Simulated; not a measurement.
System: Li3Bi (Fm-3m, No. 225, 4 atoms in the cell; start mp-23222). Method: HSE06 (PAW).

Run with plane-wave cutoff 460 eV, 6×6×6 k mesh, Fermi–Dirac smearing 0.01 eV, scalar-relativistic PAW data made under PBE.

Cell (relaxed with PBEsol):

```cif
data_Bi4Li12
_chemical_formula_sum 'Li12 Bi4'
_space_group_name_H-M_alt 'Fm-3m'
_space_group_IT_number 225
_space_group_name_Hall '-F 4 2 3'
_cell_length_a 6.65274
_cell_length_b 6.65274
_cell_length_c 6.65274
_cell_angle_alpha 90.000
_cell_angle_beta 90.000
_cell_angle_gamma 90.000
loop_
_atom_site_label
_atom_site_type_symbol
_atom_site_symmetry_multiplicity
_atom_site_Wyckoff_symbol
_atom_site_fract_x
_atom_site_fract_y
_atom_site_fract_z
_atom_site_occupancy
Li1 Li 8 c 0.25000 0.25000 0.25000 1
Li2 Li 4 b 0.50000 0.50000 0.50000 1
Bi1 Bi 4 a 0.00000 0.00000 0.00000 1
```
(The calculation used a cell of 4 atoms; values per cell refer to that cell.)

What does this level give for the band gap and smallest direct gap on the k points sampled?


- band gap = 0.82 eV
- smallest direct gap on the k points sampled = 1.69 eV

Note: cell and atoms aren't relaxed at this level (pressure 0.2 GPa).

Spin–orbit coupling is not included; with these elements it can move the gap by several tenths of an eV or more.

It cost roughly 2.5 core-minutes of CPU time.

A start named mp-… is a Materials Project structure, which need not be a measured phase.
